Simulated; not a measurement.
Base system: K$_{2}$Se in the anti-fluorite structure (space group Fm-3m, No. 225).

```
CELL_PARAMETERS angstrom
      0.00000     3.80484     3.80484
      3.80484     0.00000     3.80484
      3.80484     3.80484     0.00000
ATOMIC_POSITIONS crystal
  K  0.25000 0.25000 0.25000
  K  0.75000 0.75000 0.75000
  Se 0.00000 0.00000 0.00000
```

Cartesian axes are those of the cell as printed.

Calculations: PBEsol, no SOC.

One thing is altered: the cell is compressed by 1.50 % along z with no lateral relaxation, atoms relaxed at fixed cell.

Predict the stress tensor and what it implies for the stiffness.

Stress of the strained cell less that of the base (GPa, compression positive):
```
   0.17    0.00    0.00
   0.00    0.17    0.00
   0.00    0.00    0.47
```

Then −Δσ_ii/ε with ε = -0.0150 gives secant stiffness values (nonlinear terms included at this strain): C33 ≈ 31 GPa.

Whether these cells are dynamically stable was not tested.
